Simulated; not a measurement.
The reference is BeSe in the zinc blende structure (space group F-43m, No. 216; a = 5.1618 Å).

Calculations: r2SCAN, PAW, 500 eV (spin-orbit coupling left out).

For the base:

| Item | Result |
|---|---|
| Hole mass | 0.25, 0.48, 0.48 mₑ (at Γ) |
| Band gap | 3.12 eV |
| Gap character | indirect, Γ → X |
| Lattice parameter a | 5.162 Å |

One thing is altered: Te takes the place of Se on all its sites, then cell and atoms are relaxed.

### Question
What does the calculation give for the hole mass after the change?

### Answer
The hole mass (degenerate bands, along [100]) goes from 0.25, 0.48, 0.48 mₑ (at Γ) to 0.21, 0.35, 0.35 mₑ (at Γ).

### Question
How does this affect the band gap?

### Answer
The band gap drops by 0.75 eV, from 3.12 eV to 2.37 eV.

### Question
What does the calculation give for the gap character after the change?

### Answer
The gap character remains indirect, Γ → X.

### Question
What does the calculation give for the lattice parameter a after the change?

### Answer
The lattice parameter a goes up by 0.495 Å to 5.657 Å.

Spin-orbit coupling, missing from the scalar runs, can matter with Te. Masses are band curvatures over ±0.01 Å⁻¹ around the edge. Stability against distortions was not tested.
